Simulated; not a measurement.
The parent structure is CaSe in the rock salt structure (space group Fm-3m, No. 225; a = 5.958 Å). Axes: x, y, z lie along the cube axes.

Calculations: PBE, no spin-orbit coupling.

Base values:

| Quantity | Value |
|---|---|
| Smallest direct gap | 3.00 eV |
| Electron mass | 1.4 mₑ along k, 0.29 mₑ across (at X) |
| Band gap | 2.08 eV |

The change: tensor shear ε_xy = +1.14 % (engineering shear γ = 0.0228); the atoms relax in the strained cell.

Q: Predict the new smallest direct gap.

A: The smallest direct gap shrinks by 0.094 eV (3.00 eV → 2.90 eV).

Q: How does this affect the energy relative to the base?

A: The energy rises by 1.2 meV/atom.

Q: Predict the new electron mass.

A: The electron mass stays 1.4 mₑ along k, 0.29 mₑ across (at X).

Q: What does the calculation give for the band gap after the change?

A: The band gap falls by 0.068 eV (2.08 eV → 2.02 eV).

Q: What happens to the stress?

A: The stress (xx, yy, zz, yz, xz, xy; compression positive) is (0.01, 0.01, -0.01, 0.00, 0.00, -0.61) GPa.

Effective masses come from finite differences of ±0.01 Å⁻¹. Along k means along the line from Γ to the band edge. No phonon test of stability was made.
